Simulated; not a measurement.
**Formation energies of carbides and graphite intercalation compounds: r2SCAN from PBE**

Each is the energy of the compound less that of its elements in their usual solids (graphite, black P, α-B, solid Br, I and Hg) or diatomic gases, per atom. Values in eV/atom. Rows that turn metallic or change their spin order or moment between the two levels are left out.

Plane-wave PAW calculations with the program, its default PAW set, cutoff 420 eV, 500 eV for r2SCAN. The structures are at rest with PBE+D3(BJ); other levels are single points on them. Neutral cells; Fermi-Dirac smearing of at most 0.10 eV in the solids, energies taken to zero width. The lattices are those relaxed with PBE+D3(BJ), so at other levels the solids can be strained, which adds to the spread. A dispersion term (D3(BJ), or D4 for r2SCAN) was computed beside these levels and is taken off wherever the name lacks it. Static lattices, no vibrational contributions. The runs are scalar-relativistic, without spin-orbit coupling. † marks rows with a model cell or a structure that isn't matched here to a measured phase.
- A relaxation starts from a structure prepared with the learned potential CHGNet (row 3; row 4).
- A relaxation runs on a coarser mesh than the energies (row 1; row 3; row 4; row 8).

```csv
system,spin state with PBE,PBE,r2SCAN
1. Sn3C14 (P6/m) †,solids without spin,0.15,0.18
2. CaC6 (P6/mmm) †,solids without spin,-0.04,-0.06
3. Ti2C3 (Fm-3) †,solids without spin,0.72,0.67
4. KC24 (P6/mmm) †,solids without spin,-0.04,-0.02
5. SiC (NiAs type) †,solids without spin,0.57,0.55
6. CuC6 (Amm2) †,solids without spin,0.39,?
7. AlV2C (P6₃/mmc) †,no moments,-0.53,-0.59
8. MgC16 (C2/m) †,solids without spin,0.10,0.10
```

Q: Fit a straight line of the r2SCAN value against the PBE value to the complete rows and predict the withheld entry.

A: With x = the PBE value and y = the r2SCAN value, the seven complete rows give Σx = 0.93, Σy = 0.83, Σx² = 1.1599, Σxy = 1.1488. The slope is b = (nΣxy − ΣxΣy)/(nΣx² − (Σx)²) = 1.002 and the intercept a = (Σy − bΣx)/n = -0.015 eV/atom. The fitted rows themselves scatter about the line by 0.03 eV/atom (root mean square; median size 0.03), most for rows 1 and 7 (0.04 each). For row 6, x = 0.39 gives y = -0.015 + (1.002) × (0.39) = 0.38 eV/atom. The run itself gives 0.40 eV/atom, so the line misses by 0.02 eV/atom.
